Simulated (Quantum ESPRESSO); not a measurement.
Output of a Quantum ESPRESSO run (abridged):

```
     G-vector sticks info
     --------------------
     sticks:   dense  smooth     PW     G-vecs:    dense   smooth      PW
     Sum        2273    1133    379                54769    19367    3743

     bravais-lattice index     =           11
     lattice parameter (alat)  =       5.7086  a.u.
     unit-cell volume          =     405.4660 (a.u.)^3
     number of atoms/cell      =            7
     number of atomic types    =            3
     number of electrons       =        56.00
     number of Kohn-Sham states=           34
     kinetic-energy cutoff     =      50.0000  Ry
     charge density cutoff     =     400.0000  Ry
     scf convergence threshold =      1.0E-09
     mixing beta               =       0.4000
     number of iterations used =            8  plain     mixing
     Exchange-correlation= SLA  PW   PSX  PSC
                           (   1   4  10   8   0   0   0)

     crystal axes: (cart. coord. in units of alat)
               a(1) = (   0.500000   0.511004   2.132635 )
               a(2) = (  -0.500000   0.511004   2.132635 )
               a(3) = (  -0.500000  -0.511004   2.132635 )

     reciprocal axes: (cart. coord. in units 2 pi/alat)
               b(1) = (  1.000000  0.000000  0.234452 )
               b(2) = ( -1.000000  0.978467  0.000000 )
               b(3) = (  0.000000 -0.978467  0.234452 )

     ./mn_pbesol_v1.5.uspp.F.UPF
     Pseudo is Ultrasoft + core correction, Zval = 15.0
     Using radial grid of  859 points,  6 beta functions with:
     Q(r) pseudized with  8 coefficients,  rinner =    0.950   0.950   0.950
                                                       0.950   0.950

     ./b_pbesol_v1.4.uspp.F.UPF
     Pseudo is Ultrasoft + core correction, Zval =  3.0
     Using radial grid of  781 points,  4 beta functions with:
     Q(r) pseudized with  8 coefficients,  rinner =    1.100   1.100   1.100

     ./mo_pbesol_v1.uspp.F.UPF
     Pseudo is Ultrasoft + core correction, Zval = 14.0
     Using radial grid of  889 points,  6 beta functions with:
     Q(r) pseudized with  6 coefficients,  rinner =    1.000   1.000   1.000
                                                       1.000   1.000

     atomic species   valence    mass     pseudopotential
     Mn               15.00    54.93800     Mn( 1.00)
     B                 3.00    10.81000     B ( 1.00)
     Mo               14.00    95.95000     Mo( 1.00)

     Starting magnetic structure
     atomic species   magnetization
     Mn              0.267
     B               0.000
     Mo              0.000

      8 Sym. Ops., with inversion, found

   Cartesian axes

     site n.     atom                  positions (alat units)
         1        Mn     tau(   1) = (   0.0000000   0.0000000   0.7954301  )
         2        Mn     tau(   2) = (   0.0000000   0.0000000   3.4698396  )
         3        B      tau(   3) = (   0.0000000   0.0000000   1.5024839  )
         4        B      tau(   4) = (   0.0000000   0.0000000   2.7627858  )
         5        B      tau(   5) = (  -0.5000000  -0.0000000   1.8247250  )
         6        B      tau(   6) = (   0.0000000  -0.5110035   0.3079098  )
         7        Mo     tau(   7) = (  -0.5000000   0.0000000   0.0000000  )

     number of k points=    95  Methfessel-Paxton smearing, width (Ry)=  0.0073
                       cart. coord. in units 2pi/alat
        k(    1) = (   0.0000000   0.0000000   0.0000000), wk =   0.0019531
        k(    2) = (   0.0000000  -0.1223084   0.0293065), wk =   0.0078125
        k(    3) = (   0.0000000  -0.2446167   0.0586129), wk =   0.0078125
   [... 92 lines left out ...]

     Dense  grid:    54769 G-vectors     FFT dimensions: (  81,  81,  81)

     Smooth grid:    19367 G-vectors     FFT dimensions: (  60,  60,  60)

     Initial potential from superposition of free atoms

     starting charge      54.9977, renormalised to      56.0000

     Self-consistent Calculation

     iteration #  1     ecut=    50.00 Ry     beta= 0.40
     Davidson diagonalization with overlap
     ethr =  1.00E-02,  avg # of iterations =  2.0

     negative rho (up, down):  2.330E-05 1.775E-05

     total energy              =    -586.02966250 Ry
     estimated scf accuracy    <       3.36172009 Ry

     total magnetization       =     4.21 Bohr mag/cell
     absolute magnetization    =     4.99 Bohr mag/cell

     iteration #  2     ecut=    50.00 Ry     beta= 0.40
     Davidson diagonalization with overlap
     ethr =  6.00E-03,  avg # of iterations =  4.0

     total energy              =    -586.44399453 Ry
     estimated scf accuracy    <       3.16573103 Ry

     total magnetization       =     4.60 Bohr mag/cell
     absolute magnetization    =     5.84 Bohr mag/cell

     iteration #  3     ecut=    50.00 Ry     beta= 0.40
     Davidson diagonalization with overlap
     ethr =  5.65E-03,  avg # of iterations =  2.8

     total energy              =    -586.82268616 Ry
     estimated scf accuracy    <       5.31476790 Ry

     total magnetization       =     3.60 Bohr mag/cell
     absolute magnetization    =     4.31 Bohr mag/cell

   [... 12 blocks of this kind left out ...]

     iteration # 16     ecut=    50.00 Ry     beta= 0.40
     Davidson diagonalization with overlap
     ethr =  2.31E-12,  avg # of iterations =  4.8

     total energy              =    -587.19245414 Ry
     estimated scf accuracy    <          2.1E-09 Ry

     total magnetization       =     3.56 Bohr mag/cell
     absolute magnetization    =     4.08 Bohr mag/cell

     iteration # 17     ecut=    50.00 Ry     beta= 0.40
     Davidson diagonalization with overlap
     ethr =  2.31E-12,  avg # of iterations =  2.7

     Magnetic moment per site  (integrated on atomic sphere of radius R)
     atom   1 (R=0.291)  charge= 12.5421  magn=  1.7210
     atom   2 (R=0.291)  charge= 12.5421  magn=  1.7210
     atom   3 (R=0.245)  charge=  1.4087  magn= -0.0422
     atom   4 (R=0.245)  charge=  1.4087  magn= -0.0422
     atom   5 (R=0.245)  charge=  1.4717  magn= -0.0180
     atom   6 (R=0.245)  charge=  1.4717  magn= -0.0180
     atom   7 (R=0.321)  charge= 10.6300  magn= -0.0041

     End of self-consistent calculation

     Number of k-points >= 100: set verbosity='high' to print the bands.

     the Fermi energy is    18.1840 ev

!    total energy              =    -587.19245414 Ry
     estimated scf accuracy    <          2.1E-10 Ry
     smearing contrib. (-TS)   =       0.00005948 Ry
     internal energy E=F+TS    =    -587.19251362 Ry

     The total energy is F=E-TS. E is the sum of the following terms:
     one-electron contribution =    -217.52104813 Ry
     hartree contribution      =     142.74884790 Ry
     xc contribution           =     -84.00939587 Ry
     ewald contribution        =    -428.41091753 Ry

     total magnetization       =     3.56 Bohr mag/cell
     absolute magnetization    =     4.08 Bohr mag/cell

     convergence has been achieved in  17 iterations

     Forces acting on atoms (cartesian axes, Ry/au):

     atom    1 type  1   force =     0.00000000    0.00000000   -0.00580251
     atom    2 type  1   force =     0.00000000    0.00000000    0.00580251
     atom    3 type  2   force =     0.00000000    0.00000000   -0.00148188
     atom    4 type  2   force =     0.00000000    0.00000000    0.00148188
     atom    5 type  2   force =     0.00000000    0.00000000    0.00141720
     atom    6 type  2   force =     0.00000000   -0.00000000   -0.00141720
     atom    7 type  3   force =     0.00000000    0.00000000    0.00000000

     Total force =     0.008703     Total SCF correction =     0.000069

          total   stress  (Ry/bohr**3)                   (kbar)     P=      -95.51
  -0.00060658   0.00000000   0.00000000          -89.23        0.00        0.00
  -0.00000000  -0.00068170  -0.00000000           -0.00     -100.28       -0.00
   0.00000000   0.00000000  -0.00065956            0.00        0.00      -97.02

   JOB DONE.
```

Question: What input produced this log?

Answer: Other spellings and defaults could give the same log, and not every line can be read from it. The input that was run (DFT, PBEsol, plane waves, GBRV 1.5 ultrasoft (PBESOL) pseudopotentials):

```fortran
&control
    calculation = 'scf'
    prefix = 'pwscf'
    outdir = './tmp'
    pseudo_dir = './'
    tprnfor = .true.
    tstress = .true.
/
&system
    ibrav = 11
    celldm(1) = 5.7085791636
    celldm(2) = 1.022007050996
    celldm(3) = 4.265269708857
    nat = 7
    ntyp = 3
    ecutwfc = 50
    ecutrho = 400
    occupations = 'smearing'
    smearing = 'methfessel-paxton'
    degauss = 0.0073499
    nspin = 2
    starting_magnetization(1) = 0.267
/
&electrons
    conv_thr = 1.0d-9
    mixing_beta = 0.4
/
ATOMIC_SPECIES
Mn    54.9380  mn_pbesol_v1.5.uspp.F.UPF
B     10.8100  b_pbesol_v1.4.uspp.F.UPF
Mo    95.9500  mo_pbesol_v1.uspp.F.UPF
ATOMIC_POSITIONS crystal
Mn    0.1864900000    0.0000000000    0.1864900000
Mn    0.8135100000    0.0000000000    0.8135100000
B     0.3522600000    0.0000000000    0.3522600000
B     0.6477400000    0.0000000000    0.6477400000
B    -0.0721900000    0.5000000000    0.4278100000
B     0.0721900000   -0.5000000000    0.5721900000
Mo   -0.5000000000    0.5000000000    0.0000000000
K_POINTS automatic
8 8 8  0 0 0
```

The starting cell comes from a database of computed structures (which also holds hypothetical and non-ambient phases and stackings), without a prior relaxation at this level. The magnetic order is the one reached from the typed start; others were not searched systematically. With a pressure of about -10 GPa the cell is away from its equilibrium volume at this level.
